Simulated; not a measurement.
Consider PbSe in the rock salt structure (space group Fm-3m, No. 225; a = 6.2178 Å). Axes: x, y, z lie along the cube axes.

Level of theory: PBE (PAW; 420 eV plane waves; no SOC).

For the base:

| Item | Result |
|---|---|
| Valley order | L along ⟨111⟩ 0.43 eV; a point along ⟨110⟩, about 0.6 Å⁻¹ from Γ 1.22 eV |
| Volume per atom | 30.05 Å³ |

One thing is altered: compressive biaxial strain of 0.42 % in the plane normal to [111], as in epitaxy on a mismatched substrate; the out-of-plane cell vector and the atoms relax.

**Question.** Estimate the effect on the valley order and volume per atom.

**Answer.** The valley order (the lowest conduction-band minima on the path, energy above the VBM, named in the base's zone) changes from L along ⟨111⟩ 0.43 eV; a point along ⟨110⟩, about 0.6 Å⁻¹ from Γ 1.22 eV to L along [1-1-1] 0.37 eV; L along [111] 0.43 eV; a point along [1-10], about 0.6 Å⁻¹ from Γ 1.15 eV; the volume per atom drops by 0.13 Å³, from 30.05 Å³ to 29.92 Å³.

Spin-orbit coupling, missing from the scalar runs, can matter with Pb. The levels and masses belong to the bands next to the band gap. Stability against distortions was not tested.
